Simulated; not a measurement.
```
CELL_PARAMETERS angstrom
     -0.01594     5.77269     5.78010
      5.74767     0.00749     5.75667
      5.75716     5.75874    -0.00201
ATOMIC_POSITIONS crystal
  Ga 0.00235 0.99969 0.98289
  Zn 0.98111 0.01566 0.51335
  Ga 0.00174 0.50497 0.00729
  Ga 0.98248 0.49074 0.50669
  Zn 0.50839 0.01038 0.98233
  Zn 0.49693 0.00429 0.49975
  Zn 0.50274 0.49803 0.98927
  Ga 0.52015 0.47740 0.51924
  Se 0.12199 0.12489 0.12528
  As 0.13221 0.12462 0.61626
  As 0.13123 0.62422 0.13147
  Se 0.12492 0.62389 0.62493
  Se 0.62840 0.12362 0.12393
  As 0.62328 0.11700 0.62188
  Se 0.62397 0.62275 0.12985
  As 0.61812 0.63784 0.62558
```

The mixing enthalpy is taken against the end members in the zinc blende type, relaxed in the same cell and mesh.

Levels used, each named beside its values: PBE (plane waves to 420 eV, PAW); HSE06 (plane waves to 420 eV, PAW). Geometries and values that name no level are of the first. Scalar-relativistic, without spin–orbit coupling; PBE gaps are too small against experiment. Its k-point mesh 4×4×4, Fermi–Dirac width 0.01 eV. HSE06 ran on meshes of its own (3×3×3); its edges and gaps are taken over the mesh and over extra points off it, mostly where PBE has its edges.

Question: Give the composition and order of this alloy cell, and its volume, bond lengths, mixing enthalpy and gap.

Answer: A 16-atom cell of (Ga,Zn)(As,Se) started in the zinc blende structure, site fractions Ga 0.500, Zn 0.500, As 0.500, Se 0.500, short-range order -0.17 among the nearest mixed sites (0 is random, a negative value favours unlike neighbours), space group P1 at the end.
- volume per atom = 23.94 Å³
- As–Ga bonds (within 1.22 times the sum of covalent radii) = 2.457 Å on average, from 2.405 to 2.509 (8)
- Ga–Se bonds (within 1.22 times the sum of covalent radii) = 2.567 Å on average, from 2.500 to 2.645 (8)
- As–Zn bonds (within 1.22 times the sum of covalent radii) = 2.426 Å on average, from 2.398 to 2.485 (8)
- Se–Zn bonds (within 1.22 times the sum of covalent radii) = 2.551 Å on average, from 2.488 to 2.605 (8)
- mixing enthalpy per site of the first mixed sublattice = 158 meV
- departure of the mean lattice parameter from Vegard's line = +0.4 %
- PBE gap over the mesh and listed points off it = 0.12 eV
- HSE06 gap (3×3×3 mesh) = 0.50 eV
- gap bowing from this cell (PBE) = 2.1 eV
- gap bowing from this cell (HSE06) = 4.5 eV
